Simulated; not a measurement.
Consider HgSe in the zinc blende structure (space group F-43m, No. 216).

```
CELL_PARAMETERS angstrom
      0.00000     3.06639     3.06639
      3.06639     0.00000     3.06639
      3.06639     3.06639     0.00000
ATOMIC_POSITIONS crystal
  Hg 0.00000 0.00000 0.00000
  Se 0.25000 0.25000 0.25000
```

Calculations: PBEsol, PAW, 420 eV (no spin-orbit coupling).

Before the change:

```
Item       Result
--------  -------
Pressure  0.0 GPa
Band gap     zero
```

Perturbation: every lattice vector is stretched by 0.50 %; the atoms relax in the strained cell.

Question: What does the calculation give for the energy relative to the base after the change?

Answer: The energy grows by 1.0 meV/atom.

Question: Predict the new pressure.

Answer: The pressure goes from zero to -0.7 GPa.

Question: What does the calculation give for the band gap after the change?

Answer: The band gap remains zero.

A case with no gap was solved on a k-mesh chosen for an insulator, which is coarse for it. With Hg present, leaving out spin-orbit coupling can change the band edges. Whether these cells are dynamically stable was not tested. All final runs are without spin polarisation. The zero gap agrees with the known nature of HgSe, a semimetal with inverted bands whose filled and empty states touch at Γ.
